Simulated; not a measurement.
Consider a 40-atom cell of (Ga,Al)2O3 started in the kappa-alumina structure, site fractions Ga 0.750, Al 0.250, short-range order 0.00 in the first shell of the mixed sites (0 is random, a negative value favours unlike neighbours), space group P1 at the end. Its relaxed structure:

```xyz
40
Lattice="5.0554 0.0042 0.0139 0.0072 8.7293 -0.0274 0.0256 -0.0295 9.3268" Properties=species:S:1:pos:R:3 pbc="T T T"
Al     3.3968     1.3261     1.9395
Ga     1.6816     7.3627     6.5839
Al     4.2001     5.7031     6.6368
Ga     0.8725     3.0276     1.9109
Al     3.4734     7.3349     0.1828
Ga     1.6098     1.3666     4.7713
Ga     4.1186     2.9476     4.8272
Ga     0.9350     5.8142     0.1426
Ga     0.8876     0.2827     0.0731
Ga     4.2204     8.4126     4.6685
Ga     1.6417     4.6717     4.6999
Ga     3.4348     4.0278     0.0308
Ga     3.5275     1.2303     7.4317
Al     1.6328     7.3639     2.6630
Ga     4.1142     5.7079     2.7808
Ga     1.0129     3.0265     7.3869
O      4.9044     4.4804     1.3078
O      0.1094     4.3108     6.0059
O      2.6728     0.0749     5.9780
O      2.4588     8.6443     1.3346
O      1.8455     7.3306     8.4647
O      3.3249     1.3819     3.7282
O      0.7863     2.9827     3.7803
O      4.2639     5.7849     8.4437
O      0.1026     7.2295     1.2417
O      4.9330     1.4853     5.8904
O      2.3876     2.8138     5.9016
O      2.6126     6.0631     1.3065
O      2.5320     5.7876     6.0665
O      2.6243     2.8314     1.3721
O      0.0134     1.4656     1.3727
O      4.9878     7.1887     6.0483
O      1.7791     1.4595     8.2085
O      3.2635     7.2345     3.5478
O      0.8248     5.8933     3.4872
O      4.3218     2.8197     8.1776
O      3.3059     4.3411     3.8214
O      1.7878     4.3509     8.5384
O      4.2908    -0.0963     8.5515
O      0.8345     8.6568     3.7561
```

The numbers are results of PBE (plane waves to 420 eV, PAW), not measurements. No spin–orbit coupling; PBE gaps are too small against experiment. Its k-point mesh 5×3×3, Fermi–Dirac width 0.01 eV.

Work out the alloy's volume per atom and bond lengths from the relaxed structure above, and predict its gap.


```
Quantity                                                                              Result
----------------------------------------------  --------------------------------------------
volume per atom                                                                     10.29 Å³
Ga–O bonds                                      1.988 Å on average, from 1.842 to 2.288 (63)
Al–O bonds                                      1.892 Å on average, from 1.765 to 2.120 (20)
PBE gap over the mesh and a search of the zone                                       2.60 eV
```

The Ga–O row leaves out the longest contacts in the distorted octahedra, so its average and upper end depend on where bonds are cut off.
